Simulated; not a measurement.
Below is the relaxed structure of a cell with a dislocation dipole in KBr (rock salt).

```xyz
48
Lattice="26.809 0.000 0.000 13.405 14.218 -2.370 0.000 0.000 4.739" Properties=species:S:1:pos:R:3 pbc="T T T"
K      0.007    -0.008    -0.002
Br     3.356    -0.023     0.157
K      3.319     2.301     2.450
Br    26.817     2.328     2.288
K      6.705    -0.057     0.706
Br    10.058    -0.028     1.290
K     10.094     2.287     3.730
Br     6.701     2.221     3.073
K      6.712     4.385     0.697
Br    10.022     4.536     1.470
K     10.016     7.349     0.084
Br     6.709     7.481     0.840
K     13.409    -0.005     1.537
Br    16.760    -0.017     1.381
K     16.721     2.306     3.833
Br    13.412     2.331     3.989
K     13.397     4.712     1.802
Br    16.798     4.609     1.621
K     16.801     7.270    -0.073
Br    13.398     7.157    -0.277
K     13.416     9.538    -2.457
Br    16.734     9.577    -2.290
K     16.748    11.894     0.154
Br    13.406    11.879    -0.004
K     20.110    -0.055     0.829
Br    23.462    -0.028     0.243
K     23.502     2.285     2.546
Br    20.103     2.223     3.206
K     20.120     4.385     0.845
Br    23.429     4.534     0.065
K     23.422     7.349     1.448
Br    20.115     7.479     0.686
K     20.101     9.638    -1.674
Br    23.489     9.601    -1.024
K     23.470    11.908     1.288
Br    20.110    11.918     0.704
K     26.808     4.708    -0.265
Br    30.202     4.593    -0.061
K     30.205     7.288     1.577
Br    26.806     7.161     1.805
K     26.818     9.541    -0.753
Br    30.139     9.582    -0.926
K     30.153    11.901     1.377
Br    26.813    11.881     1.536
K     33.507     9.640    -1.537
Br    10.085     9.599    -2.186
K     36.876    11.907     0.243
Br    33.514    11.920     0.828
```

k-points: Γ-centred 1×1×5 mesh; occupations: Fermi-Dirac, 0.050 eV; spin polarisation not allowed. Spin-orbit coupling is left out.

### Question
What energy per length of line does PBE give over the perfect cell, and how are the core atoms bonded?

### Answer

energy over the perfect cell per length of line (core and elastic energy of this array): 0.156 eV/Å
number of neighbours within 3.848 Å: 5 for 12 atoms, 6 for 36 atoms
mean Br-K distance (least to greatest): 3.326 Å (3.098 to 3.625)
Kohn-Sham gap of the cell on its k-mesh: 4.10 eV
weight of the highest filled level on the atoms near the cores: 0.67
weight of the lowest empty level on the atoms near the cores: 0.38
